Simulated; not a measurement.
```yaml
crystal:
  lattice:
    - [3.89389, 0.00000, 0.00000]
    - [0.00000, 5.50491, 0.00000]
    - [0.00000, 0.00000, 35.10652]
  atoms:
    - { symbol: Ga, position: [0.00000, 0.01630, 0.00363] }
    - { symbol: P, position: [0.50000, 0.25776, 0.99714] }
    - { symbol: Ga, position: [0.50000, 0.50001, 0.05376] }
    - { symbol: P, position: [0.00000, 0.74965, 0.05622] }
    - { symbol: Ga, position: [0.00000, 0.00172, 0.11128] }
    - { symbol: P, position: [0.50000, 0.25193, 0.10996] }
    - { symbol: Ga, position: [0.50000, 0.50106, 0.16568] }
    - { symbol: P, position: [0.00000, 0.75102, 0.16640] }
    - { symbol: Ga, position: [0.00000, 0.00142, 0.22171] }
    - { symbol: P, position: [0.50000, 0.25143, 0.22132] }
    - { symbol: Ga, position: [0.50000, 0.50127, 0.27685] }
    - { symbol: P, position: [0.00000, 0.75123, 0.27706] }
    - { symbol: Ga, position: [0.00000, 0.00131, 0.33247] }
    - { symbol: P, position: [0.50000, 0.25130, 0.33235] }
    - { symbol: Ga, position: [0.50000, 0.50126, 0.38783] }
    - { symbol: P, position: [0.00000, 0.75123, 0.38788] }
    - { symbol: Ga, position: [0.00000, 0.00128, 0.44330] }
    - { symbol: P, position: [0.50000, 0.25127, 0.44330] }
    - { symbol: Ga, position: [0.50000, 0.50126, 0.49878] }
    - { symbol: P, position: [0.00000, 0.75123, 0.49873] }
    - { symbol: Ga, position: [0.00000, 0.00131, 0.55414] }
    - { symbol: P, position: [0.50000, 0.25130, 0.55426] }
    - { symbol: Ga, position: [0.50000, 0.50127, 0.60976] }
    - { symbol: P, position: [0.00000, 0.75123, 0.60955] }
    - { symbol: Ga, position: [0.00000, 0.00142, 0.66490] }
    - { symbol: P, position: [0.50000, 0.25143, 0.66529] }
    - { symbol: Ga, position: [0.50000, 0.50106, 0.72093] }
    - { symbol: P, position: [0.00000, 0.75102, 0.72021] }
    - { symbol: Ga, position: [0.00000, 0.00172, 0.77533] }
    - { symbol: P, position: [0.50000, 0.25193, 0.77665] }
    - { symbol: Ga, position: [0.50000, 0.50001, 0.83285] }
    - { symbol: P, position: [0.00000, 0.74965, 0.83039] }
    - { symbol: Ga, position: [0.00000, 0.01630, 0.88298] }
    - { symbol: P, position: [0.50000, 0.25776, 0.88947] }
    - { symbol: Be, position: [0.50000, 0.45141, 0.94330] }
    - { symbol: Te, position: [0.00000, 0.71626, 0.94330] }
```

The numbers are results of PBE (plane waves to 420 eV, PAW), not measurements. Spin–orbit coupling is left out; with elements this heavy it can move edges by tenths of an eV. Its k-point mesh 6×5×1, Fermi–Dirac width 0.01 eV.

This cell holds two materials in layers. Name them, and give its gap.

A (110) superlattice of 17 layers of GaP and 1 of BeTe (both in the zinc blende type), in-plane lattice that of GaP; the cell holds Ga17P17Be1Te1.
| Item | Result |
|---|---|
| strain of bulk BeTe held on this lattice, in plane and along the normal | -2.77 and -2.81 %, then +1.48 % |
| PBE gap of the superlattice over the mesh and listed points off it | 1.51 eV |
